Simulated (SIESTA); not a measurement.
A relaxation of cell and atoms of SrMn₂As₂ (P-3m1, 5 atoms in the cell) with SIESTA.

Level of theory: GGA PBEsol, numerical atomic orbitals DZP, PseudoDojo PBEsol standard norm-conserving potentials (rewritten from UPF to PSML) (SIESTA 5.4.2).

```yaml
crystal:
  lattice:
    - [4.07631, 0.00000, 0.00000]
    - [-2.03816, 3.53019, 0.00000]
    - [0.00000, 0.00000, 7.35147]
  atoms:
    - { symbol: Sr, position: [0.00000, 0.00000, 0.00000] }
    - { symbol: Mn, position: [0.66667, 0.33333, 0.38768], spin: 4.0 }
    - { symbol: Mn, position: [0.33333, 0.66667, 0.61232], spin: 4.0 }
    - { symbol: As, position: [0.66667, 0.33333, 0.71796] }
    - { symbol: As, position: [0.33333, 0.66667, 0.28204] }
```
(The spins are starting values, not results.)

Reference input (self-consistent single point, DFT, GGA PBEsol, numerical atomic orbitals DZP, PseudoDojo PBEsol standard norm-conserving potentials (rewritten from UPF to PSML)): XC.functional = GGA; XC.authors = PBEsol; potentials = PseudoDojo PBEsol standard; PAO.BasisSize = DZP; PAO.EnergyShift = 0.01 Ry; MeshCutoff = 400 Ry; kgrid.MonkhorstPack = 5 5 3; OccupationFunction = FD; ElectronicTemperature = 100 meV; Spin = polarized; DM.InitSpin = [1 +0.00, 2 +4.00, 3 +4.00, 4 +0.00, 5 +0.00]; MaxSCFIterations = 150. This run's input differs from it in these lines:

```diff
@@ -53,2 +53,7 @@
 Diag.ParallelOverK           true
+MD.TypeOfRun                 FIRE
+MD.Steps                     40
+MD.MaxForceTol               0.02 eV/Ang
+MD.VariableCell              true
+MD.MaxStressTol              0.05 GPa
 WriteForces                  true
```

The program printed (abridged):

```
        iscf     Eharris(eV)        E_KS(eV)     FreeEng(eV)     dDmax    Ef(eV) dHmax(eV)
   scf:    1   -12540.284270   -12590.432478   -12590.573540  0.762026 -2.018034 23.543435
     spin moment: {S} , |S| = {        0.0        0.0    7.04540 }     7.04540
   scf:    2   -12618.545851   -12608.422264   -12608.591300  0.199207 -3.076147  8.547960
     spin moment: {S} , |S| = {        0.0        0.0    7.32285 }     7.32285
   scf:    3   -12612.001348   -12611.004295   -12611.185529  0.061207 -3.613718  3.097013
     spin moment: {S} , |S| = {        0.0        0.0    7.11762 }     7.11762
   [... lines left out ...]
     spin moment: {S} , |S| = {        0.0        0.0    6.31517 }     6.31517
   scf:   17   -12611.578584   -12611.578532   -12611.735946  0.000125 -3.755444  0.002123
     spin moment: {S} , |S| = {        0.0        0.0    6.31287 }     6.31287
   scf:   18   -12611.578398   -12611.578465   -12611.735946  0.000155 -3.755384  0.001793
     spin moment: {S} , |S| = {        0.0        0.0    6.31213 }     6.31213
   scf:   19   -12611.578408   -12611.578437   -12611.735947  0.000044 -3.755461  0.000217
     spin moment: {S} , |S| = {        0.0        0.0    6.31234 }     6.31234
SCF Convergence by DM+H criterion
max |DM_out - DM_in|         :     0.0000435820
max |H_out - H_in|      (eV) :     0.0002166555
SCF cycle converged after 19 iterations

Using DM_out to compute the final energy and forces

siesta: E_KS(eV) =           -12611.5784

siesta: E_KS - E_eggbox =    -12611.5784

siesta: Atomic forces (eV/Ang):
     1   -0.000000    0.000000    0.000001
     2   -0.000105    0.000061    0.017404
     3    0.000105   -0.000061   -0.017402
     4   -0.000109    0.000064    0.048777
     5    0.000109   -0.000063   -0.048780
   Tot    0.000000    0.000000    0.000000
   Max    0.048780
   Res    0.018911    sqrt( Sum f_i^2 / 3N )
   Max    0.048780    constrained

Stress tensor Voigt[x,y,z,yz,xz,xy] (kbar):       -0.03        0.18      -15.71       -0.00        0.00        0.19
   [... lines left out ...]
siesta: Pressure (static):          5.18813846  kBar
siesta: Pressure (total):          5.18813846  kBar
No target stress found, assuming hydrostatic MD.TargetPressure.
Target stress (kBar)
outcell: Cell volume (Ang**3)        :    107.1460
        iscf     Eharris(eV)        E_KS(eV)     FreeEng(eV)     dDmax    Ef(eV) dHmax(eV)
siesta: Pressure (static):         -0.00956497  kBar
siesta: Pressure (total):         -0.00956497  kBar
outcell: Cell volume (Ang**3)        :    107.1460
siesta: FreeEng =    -12611.744563
   [... lines left out ...]

              0.063   0.032

mulliken: Qtot =       31.700

Mulliken Atomic Populations:
Atom #   charge [q] valence [e]      Sz [e]  Species
     1     0.656645    9.343355    0.043547  Sr
     2     0.495776   14.504224    3.393985  Mn
     3     0.495766   14.504234    3.393982  Mn
     4    -0.824091   15.824091   -0.116124  As
     5    -0.824096   15.824096   -0.116123  As
 Total    -0.000000                6.599267
```

The run converged. 

Summary of the result:
```
Quantity                                                                                                                           Result
----------------------------------------------------------  -----------------------------------------------------------------------------
Free energy E − TS                                                                                                         -12611.7446 eV
Fermi level (on the code's own zero)                                                                                             -3.73 eV
Pressure                                                                                                                         0.00 GPa
Largest force (vector length)                                                                                                  0.020 eV/Å
Size of the cell's spin moment                                                                                                    6.60 μB
Site moments (μB, in the program's spheres or projections)                                  Sr 0.04, Mn 3.39, Mn 3.39, As -0.12, As -0.12
Final cell                                                  a = 4.0644 Å, b = 4.0644 Å, c = 7.4925 Å, α = 89.99°, β = 90.01°, γ = 120.04°
Final volume per atom                                                                                                            21.43 Å³
Relaxation steps                                                                                                                       18
```

The starting cell comes from a database of computed structures (which also holds hypothetical and non-ambient phases and stackings), without a prior relaxation at this level. The magnetic order is ferromagnetic, as set by the typed start, whereas real SrMn₂As₂ is an antiferromagnet with opposite moments on neighbouring Mn atoms. The cell, energy and moments here belong to the ferromagnetic state; the antiferromagnetic one was not run. Values carry the incompleteness of an atom-centred basis.

Cost on one core of a shared machine: roughly 9 min.
